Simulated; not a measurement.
Registries of ZnO-ML on TiS2 (TiS2 octahedral (1T); ZnO-ML a predicted or substrate-bound sheet, here free; layers strained to one cell); energies are over the lowest registry tried, which need not be among these:

A. antiparallel, shifted by (2/3,1/3); facing Zn atop S
B. antiparallel, shifted by (1/3,2/3); facing atoms over hollows or bridges
C. parallel, shifted by (1/3,2/3); facing atoms over hollows or bridges
D. antiparallel, no shift; facing O atop S

Levels used, each named beside its values: PBE+D3(BJ) (plane waves to 420 eV, PAW); PBE (plane waves to 420 eV, PAW); r2SCAN (plane waves to 500 eV, PAW). Geometries and values that name no level are of the first. Spin–orbit coupling is left out; the runs are not spin-polarised. A dipole correction is on.

Order them by energy over the lowest registry, lowest first.

A (2.7 meV/Å²), B (4.8 meV/Å²), C (6.5 meV/Å²), D (11.0 meV/Å²)
